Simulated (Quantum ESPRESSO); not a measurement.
Input and output of a self-consistent single point for PtAl2 (P1, 3 atoms in the cell) (Quantum ESPRESSO).

Computed with PBE, PSlibrary ultrasoft (PBE) pseudopotentials (plane waves; Quantum ESPRESSO 7.5).

The change in words: atoms moved at random. Reference geometry:
```
CELL_PARAMETERS angstrom
      0.00000     2.94407     2.94407
      2.94407     0.00000     2.94407
      2.94407     2.94407     0.00000
ATOMIC_POSITIONS crystal
  Al 0.25000 0.25000 0.25000
  Al 0.75000 0.75000 0.75000
  Pt 0.00000 0.00000 0.00000
```

Reference input (self-consistent single point, DFT, PBE, plane waves, PSlibrary ultrasoft (PBE) pseudopotentials): ecutwfc = 45 Ry; ecutrho = 450 Ry; occupations = smearing; smearing = fermi-dirac; degauss = 0.0099958 Ry; potentials = {Al: Al.pbe-n-rrkjus_psl.1.0.0.UPF, Pt: Pt.pbe-n-rrkjus_psl.1.0.0.UPF}; K_POINTS = automatic 8 8 8 0 0 0; conv_thr = 1e-09 Ry; mixing_beta = 0.7. This run's input differs from it in these lines:

```diff
@@ -31,5 +31,5 @@
 ATOMIC_POSITIONS {crystal}
-Al    0.2500000000    0.2500000000    0.2500000000
-Al    0.7500000000    0.7500000000    0.7500000000
-Pt    0.0000000000    0.0000000000    0.0000000000
+Al    0.2541980000    0.2526650000    0.2540810000
+Al    0.7515640000    0.7348260000    0.7537070000
+Pt   -0.0057620000    0.0125080000   -0.0077890000
 K_POINTS {automatic}
```

Output (repeated stretches shortened):

```
     Self-consistent Calculation

     iteration #  1     ecut=    45.00 Ry     beta= 0.70

---- Real-time Memory Report at c_bands before calling an iterative solver
           221 MiB given to the printing process from OS
           122 MiB allocation reported by mallinfo(arena+hblkhd)
------------------

     Threshold (ethr) on eigenvalues was too large:
     Diagonalizing with lowered threshold

---- Real-time Memory Report at c_bands before calling an iterative solver
           309 MiB given to the printing process from OS
           137 MiB allocation reported by mallinfo(arena+hblkhd)
------------------

   [... lines left out ...]

---- Real-time Memory Report at c_bands before calling an iterative solver
           323 MiB given to the printing process from OS
           148 MiB allocation reported by mallinfo(arena+hblkhd)
------------------

     total energy              =     -75.62658695 Ry
     estimated scf accuracy    <       0.00000002 Ry

     iteration # 10     ecut=    45.00 Ry     beta= 0.70

---- Real-time Memory Report at c_bands before calling an iterative solver
           323 MiB given to the printing process from OS
           148 MiB allocation reported by mallinfo(arena+hblkhd)
------------------
     End of self-consistent calculation

     the Fermi energy is     9.9082 ev

!    total energy              =     -75.62658695 Ry
     estimated scf accuracy    <          2.9E-10 Ry
     smearing contrib. (-TS)   =      -0.00577220 Ry
     internal energy E=F+TS    =     -75.62081475 Ry

     convergence has been achieved in  10 iterations

     Forces acting on atoms (cartesian axes, Ry/au):

     atom    1 type  1   force =    -0.00552087   -0.01231879   -0.00479511
     atom    2 type  1   force =     0.01568173   -0.01185597    0.01803582
     atom    3 type  2   force =    -0.01016085    0.02417476   -0.01324071

     Total force =     0.042190     Total SCF correction =     0.000010

          total   stress  (Ry/bohr**3)                   (kbar)     P=       49.17
   0.00033882  -0.00012304  -0.00000701           49.84      -18.10       -1.03
  -0.00012304   0.00032533  -0.00011444          -18.10       47.86      -16.83
  -0.00000701  -0.00011444   0.00033867           -1.03      -16.83       49.82

   JOB DONE.
```

The run converged in 10 iterations. Against the reference run the free energy rises by 13.6 meV/atom, the pressure goes from 4.47 to 4.92 GPa and the largest force goes from 0.000 to 0.755 eV/Å. The full log also holds: “c_bands:  2 eigenvalues not converged”.

The starting cell has typed, rounded lattice constants, without a prior relaxation at this level. Its lattice was rescaled by a random factor within 2.5 % of one. For this run, on top of that: atoms moved at random. Spin-orbit coupling is off. Spin polarisation is off. With a pressure of about 5 GPa the cell is away from its equilibrium volume at this level.

Cost on one core of a shared machine: roughly 3 min.
